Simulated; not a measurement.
zinc blende MgSe, (001) cell, strained to Ge (MgSe held in this type, which need not be the stable form; held in plane at the lattice of Ge): strain -3.81 and -3.81 % in plane, +4.82 % along the normal after relaxing.

```
CELL_PARAMETERS angstrom
      4.07765     0.00000     0.00000
      0.00000     4.07765     0.00000
      0.00000     0.00000     6.28388
ATOMIC_POSITIONS crystal
  Mg 0.00000 0.00000 0.00000
  Se 0.50000 0.00000 0.25000
  Mg 0.50000 0.50000 0.50000
  Se 0.00000 0.50000 0.75000
```

Methods: PBE (plane waves to 420 eV, PAW); HSE06 (plane waves to 420 eV, PAW); HSE06 with spin-orbit coupling (plane waves to 420 eV, PAW). Geometries and values that name no level are of the first. Values not marked SOC have no spin–orbit coupling; PBE gaps are too small against experiment. Its k-point mesh 5×5×3, Fermi–Dirac width 0.01 eV. HSE06 ran on meshes of its own (5×5×3, 4×4×3); its edges and gaps are taken over the mesh and over extra points off it, mostly where PBE has its edges.

All levels ran on one geometry.

```
level       mesh  gap (eV)  valence edge over the mean potential (eV)  conduction edge (eV)
---------  -----  --------  -----------------------------------------  --------------------
HSE06      5×5×3      3.51                                      -0.12                  3.38
HSE06+SOC  4×4×3      3.38                                       0.01                  3.39
```
